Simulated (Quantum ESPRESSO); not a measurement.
# Short convergence ladders for ZrC (I4mm, 2 atoms in the cell)

```
ZrC
1.0
    0.00000     2.35705     2.35705
    2.35705     0.00000     2.35705
    2.35705     2.35705     0.00000
Zr C
1 1
Cartesian
  0.00000   0.00000   0.05000
  2.35705   2.35705   2.35705
```

Base method: PBE, PseudoDojo standard norm-conserving (PBE) pseudopotentials (plane waves; Quantum ESPRESSO 7.5).

Base settings: ecutwfc = 85 Ry; occupations = smearing; smearing = fd; degauss = 0.0073499 Ry; potentials = {Zr: Zr.upf, C: C.upf}; K_POINTS = automatic 8 8 8 0 0 0; conv_thr = 1e-10 Ry.

The count of work is k-points × plane waves × bands × iterations; it is no time. Core times come from one kind of shared machine, to one figure; runs under 30 s give none.

**The k-point mesh at a smearing width of 0.05 eV**

In this ladder: degauss = 0.0036749 Ry.

The second cell is the first with its lattice scaled by 0.98.

Only quantities that move along the ladder and can be compared are tabulated.

```csv
K_POINTS,free energy less the last step's (meV/atom),energy of the compressed cell less the first (meV/atom),pressure (GPa),largest difference of a force vector from the last step's (eV/Å),count of work / last,core time / last (rough)
automatic 4 4 4 0 0 0,23.54,28.62,-1.14,0.061,0.013,–
automatic 5 5 5 0 0 0,17.19,32.88,-0.27,0.151,0.016,–
automatic 6 6 6 0 0 0,4.21,32.79,-0.39,0.042,0.027,–
automatic 9 9 9 0 0 0,1.36,32.25,-0.46,0.007,0.080,–
automatic 13 13 13 0 0 0,0.02,32.58,-0.42,0.001,0.21,0.2
automatic 16 16 16 0 0 0,0.20,32.45,-0.43,0.004,0.32,0.3
automatic 23 23 23 0 0 0,0.00,32.49,-0.43,0.000,1.0,1
```

Coarsest K_POINTS that holds the free energy within 1 meV/atom of the last step, with all finer ones: automatic 13 13 13 0 0 0, at 0.21 of the last step's count of work and about 0.2 of the last step's time; the step before is off by 1.4 meV/atom.

Coarsest K_POINTS that holds the forces within 0.02 eV/Å of the last step, with all finer ones: automatic 9 9 9 0 0 0, at 0.080 of the last step's count of work; the step before is off by 0.042 eV/Å.

Coarsest K_POINTS that holds the pressure within 0.2 GPa of the last step, with all finer ones: automatic 5 5 5 0 0 0, at 0.016 of the last step's count of work; the step before is off by 0.71 GPa.

The energy difference between the two cells stays within 1 meV/atom of the last step's from automatic 5 5 5 0 0 0 on, the total only from automatic 13 13 13 0 0 0 on: much of the error is common to both cells and cancels.

**The width of Methfessel-Paxton smearing**

In this ladder: smearing = mp; K_POINTS = automatic 13 13 13 0 0 0.

Narrow widths need finer meshes than wide ones, so the last steps can hold mesh noise.

Only quantities that move along the ladder and can be compared are tabulated; pressure and forces are left out, as mesh noise rules them at narrow widths.

| degauss | free energy less the last step's (meV/atom) | core time / last (rough) |
|---|---|---|
| 0.073499 Ry | 9.16 | 1 |
| 0.036749 Ry | 0.82 | 1.0 |
| 0.02205 Ry | 0.14 | 1.0 |
| 0.0073499 Ry | 0.00 | 1 |

Widest degauss that holds the free energy within 2 meV/atom of the last step, with all finer ones: 0.036749 Ry; the step before is off by 9.2 meV/atom.

On the base run: the starting cell has typed, rounded lattice constants, without a prior relaxation at this level. Its lattice was rescaled by up to half a per cent. One atom was moved a little off its site on purpose.

Left out of this page: 1 run of the series failed or unconverged; 1 run of the series outside the window shown, repeating another row's setting, or not comparable.
